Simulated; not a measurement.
The slab is alpha-Al2O3(0001), fully hydroxylated, (sqrt3 x sqrt3)R30 cell, 3 oxygen layers, lowest OH layer fixed; cell 8.3 x 8.3 Å at 120°; about 4 Å thick over its heavy atoms, 18 atoms held. These are PBE-D3(BJ) (plane waves to 420 eV, PAW) values and carry that method's errors. k mesh 1 x 1 x 1. The slab states were run without spin polarisation. Results hold for this slab, coverage and mesh. All energies are electronic energies at 0 K, without vibrations. Relaxed states are local minima reached from one prepared geometry each.

One NH3 a cell is brought to the surface left by an earlier step (SiH2Cl2 exchanges a ligand with a surface O-H group and HCl forms), after HCl has left. Relaxed result near the molecule:

```
atom     x (Å)  y (Å)   z (Å)
------  ------  -----  ------
O(1)    -1.814  2.837   6.286
O(3)    -3.768  4.141   6.232
O(5)    -1.566  0.087   6.197
O(6)    -1.601  5.466   6.083
O(7)    -4.040  1.291   6.141
O(8)    -6.440  2.786   6.193
Al(9)   -2.460  1.347   5.244
Al(13)  -2.402  4.190   4.880
H(49)   -0.857  2.789   6.517
H(53)   -1.486  0.375   7.131
H(54)   -1.711  5.261   7.027
H(55)   -4.626  2.073   6.079
H(56)   -6.717  2.887   7.112
Si(a0)  -3.043  3.375   7.588
Cl(a2)  -1.853  1.788   8.875
H(a3)   -4.268  2.891   8.261
H(a4)   -2.321  4.474   8.302
N(c0)   -3.697  4.129  10.864
H(c1)   -3.084  3.319  10.738
H(c2)   -3.145  4.836  11.354
H(c3)   -4.431  3.840  11.512
```

Problem. What is the adsorption energy against the free NH3 and the slab before, and how much of it is dispersion?

Solution. -0.17 eV (negative: bound); the D3 term gives -0.08 eV of it. Its closest contact to the surface is H(c1) to Cl(a2) at 2.71 Å; this is at most a weak N-H...Cl hydrogen bond, and no covalent bond to the surface forms, so it is physisorbed.
